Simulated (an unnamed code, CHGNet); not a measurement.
For LaNbO₄ (I4₁/a, No. 88, 12 atoms in the cell; start COD 1536266; the formula has other measured phases), the machine-learned potential CHGNet 0.3.0 (trained on PBE and PBE+U data) gives:

| Item | Result |
|---|---|
| lattice constant a | 5.452 Å |
| lattice parameter c | 11.698 Å |

**Question.** What does LDA (unnamed code, plane waves, PAW) give for the same quantities?

**Answer.** 
- lattice constant a: 5.327 Å (drops by 2.3 %)
- lattice parameter c: 11.317 Å (falls by 3.3 %)

Changes are worked out from the printed values.

Unless a cell is named, each level is at its own relaxed cell (CHGNet 0.3.0 14.49, LDA 13.38 Å³/atom).

Caveats: the relaxation could not lower the start's symmetry, so the cell can be a saddle point above a distorted one (CHGNet 0.3.0). The unnamed code's density-functional and Hartree–Fock values are scalar-relativistic unless marked +SOC, with PAW data made under PBE.
